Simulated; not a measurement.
Consider LiF in the rock salt structure (space group Fm-3m, No. 225; a = 4.068 Å). Axes: x, y, z lie along the cube axes.

All numbers come from PBE (PAW, no spin-orbit coupling).

Strains are applied to the cell and any free atomic positions relax.

One change was made to it. Results:

| quantity | base | after |
|---|---|---|
| gap character | direct at Γ | direct at Γ |
| band gap | 8.83 eV | 8.78 eV |
| energy relative to the base (free energy F) | 0 meV/atom | +0.5 meV/atom |

**Question.** Name the change that was made.
A) tensor shear ε_xy = +0.86 %
B) tensor shear ε_xy = +2.00 %
C) tensor shear ε_xy = +1.71 %

**Answer.** A, tensor shear ε_xy = +0.86 %. For comparison, the band gap in the other runs: tensor shear ε_xy = +1.71 % gives 8.74 eV; tensor shear ε_xy = +2.00 % gives 8.72 eV.

No phonon test of stability was made. k-point labels follow each cell's own Brillouin zone.
